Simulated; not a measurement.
Consider BaBrF in the PbFCl type structure (space group P4/nmm, No. 129; a = 4.4929 Å, c = 7.4951 Å; a model cell).

Computed with PBE-D3(BJ) (PAW, without spin-orbit coupling).

For the base:

```
Item                 Value
-------------  -----------
Gap character  direct at Γ
Density         5.19 g/cm³
Band gap           4.81 eV
```

One thing is altered: half of the cell's atoms (one Ba, one Br and one F) are kept and repeated at half the old c, each time shifted by half an in-plane vector (start Amm2), and the cell is relaxed. This hypothetical structure isn't a restacking of whole layers: it splits the flat F nets, and after relaxation each F has two near Ba neighbours instead of four.

Starting cell:

```xyz
3
Lattice="0.0000 -3.7475 -2.2464 0.0000 3.7475 -2.2464 4.4929 0.0000 0.0000" Properties=species:S:1:pos:R:3 pbc="T T T"
Ba     2.2464     2.3018    -2.2464
Br     2.2464    -1.0971    -2.2464
F      0.0000     0.0000     0.0000
```

How does this affect the gap character, energy relative to the base, density and band gap?

The gap character (in this cell's own zone, which can be folded) goes from direct at Γ to indirect, Y → Γ; the energy goes up by 0.276 eV/atom; the density falls by 1.522 g/cm³ to 3.66 g/cm³; the band gap decreases by 0.54 eV (4.81 eV → 4.27 eV).

No phonon test of stability was made. Labels are those of the standard path for the cell's own space group.
